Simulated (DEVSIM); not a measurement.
Device: TiN/HfO2/p-In0.53Ga0.47As capacitor, at 250 K.

| layer (left to right) | material | thickness (nm) | Na (cm⁻³) |
|---|---|---|---|
| 1 | HfO2 | 17.0 | - |
| 2 | In0.53Ga0.47As | 690 | 6.7e17 |

Metal gate on the left, work function 4.7 eV. Fixed charge at the semiconductor interface 0 cm⁻² (in units of +e); interface traps 1.4e10 cm⁻² eV⁻¹, uniform in energy, neutral level at 0.5 of the gap above the valence band.

Constants are typed, rounded textbook-type inputs, not results; the design itself was drawn at random and stands for no fabricated device. Values at 300 K; Nc and Nv go as T^1.5, mobilities as T to minus their exponent, the gap by Varshni's rule with the affinity fixed.

```csv
parameter,HfO2,In0.53Ga0.47As
gap (eV),5.7,0.74
affinity (eV),2.5,4.51
permittivity,22,13.9
Nc (cm⁻³),-,2.1e17
Nv (cm⁻³),-,7.7e18
Varshni α (eV/K),-,0.00035
Varshni β (K),-,190
```

DEVSIM, 1D Poisson equation in equilibrium, Boltzmann statistics, complete ionisation; no quantum confinement or tunnelling. Metal contacts follow the ideal Schottky-Mott rule: no Fermi-level pinning, no interface dipoles.

Base results: minimum of the low-frequency capacitance (μF/cm²) 0.257; capacitance of the dielectric stack (μF/cm²) 1.15; flat-band voltage (V) -0.52.

### Question
What follows from this one change: HfO2 thickness 0.017 → 0.014 μm?

### Answer
minimum of the low-frequency capacitance 0.257 → 0.269 μF/cm²; capacitance of the dielectric stack 1.15 → 1.39 μF/cm²; flat-band voltage little changed (-0.52 V).

### Question
What follows from this one change: gate work function 4.7 → 4.4 eV?

### Answer
minimum of the low-frequency capacitance little changed (0.257 μF/cm²); capacitance of the dielectric stack little changed (1.15 μF/cm²); flat-band voltage -0.52 → -0.82 V.

### Question
What follows from this one change: interface trap density 1.4e+10 → 3e+11 cm^-2 eV^-1?

### Answer
minimum of the low-frequency capacitance 0.257 → 0.284 μF/cm²; capacitance of the dielectric stack little changed (1.15 μF/cm²); flat-band voltage -0.52 → -0.53 V.
